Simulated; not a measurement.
The starting structures come from a database of crystals and need not be the phases stable at ambient conditions.

By PBEsol, the system below comes out a metal.

The ballistic (Sharvin) conductance counts the channels at the Fermi level: G/A = (e²/h) × channels of both spins per area.

Consider the following.

```xyz
16
Lattice="6.0042 0.0000 0.0000 0.0000 6.8621 0.0000 0.0000 0.0000 4.8460" Properties=species:S:1:pos:R:3 pbc="T T T"
Ni     4.1579     0.7004     4.7748
Ni     1.8463     6.1617     0.0712
Ni     1.1558     6.1617     2.4942
Ni     4.8484     0.7004     2.3518
Ni     1.8463     2.7306     2.3518
Ni     4.1579     4.1315     2.4942
Ni     4.8484     4.1315     0.0712
Ni     1.1558     2.7306     4.7748
P      3.3370     2.6650     4.0071
P      2.6673     4.1971     0.8389
P      0.3349     4.1971     3.2619
P      5.6694     2.6650     1.5841
P      2.6673     0.7660     1.5841
P      3.3370     6.0961     3.2619
P      5.6694     6.0961     0.8389
P      0.3349     0.7660     4.0071
```

Space group of this cell: Pbca. The cell is taken as given; by PBEsol its mean pressure is -2.4 GPa.

The current flows along the normal of the first two printed cell vectors. No spin-orbit coupling; the value is a mean over 0.1 eV about the Fermi level.

Problem. State the ballistic conductance per area according to PBEsol.

Solution. 0.30 × 10¹⁵ S/m² for both spins.
